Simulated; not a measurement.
**Mg3Sb2: Mg → Na**

Start from Mg₃Sb₂ (space group P-3m1, No. 164; a = 4.5669 Å, c = 7.2470 Å).

One thing is altered: Na takes the place of Mg on all its sites; the structure is relaxed again.

Calculations: unnamed code, r2SCAN, PAW, cutoff 500 eV, spin-orbit coupling left out. Settings: 10×10×8 k-points, 0.05 eV Fermi–Dirac smearing, for the changed cell.

```json
[
 {"quantity": "lattice parameter a", "base": "4.567 Å", "changed": "5.513 Å", "shift": "+0.946 Å"},
 {"quantity": "c/a ratio", "base": "1.587", "changed": "1.119", "shift": "-0.468"},
 {"quantity": "shortest interatomic distance", "base": "2.819 Å", "changed": "2.972 Å", "shift": "+0.153 Å"},
 {"quantity": "band gap", "base": "0.61 eV", "changed": "zero", "shift": "–"}
]
```

Final structure:

```
Na3Sb2
1.0
    5.51299     0.00000     0.00000
   -2.75650     4.77439     0.00000
    0.00000     0.00000     6.17026
Sb Na
2 3
Cartesian
  0.00000   3.18293   0.61486
  2.75650   1.59146   5.55540
  0.00000   0.00000   0.00000
  0.00000   3.18293   3.81302
  2.75650   1.59146   2.35724
```

With Sb present, leaving out spin-orbit coupling can change the band edges. Whether these cells are dynamically stable was not tested. As relaxed here, Na3Sb2 is a hypothetical phase, not in the database extracts checked. All final runs are without spin polarisation. An odd electron count without spin: Na3Sb2. Na3Sb2 changed shape or symmetry markedly on relaxing and may have left the parent's structure type.
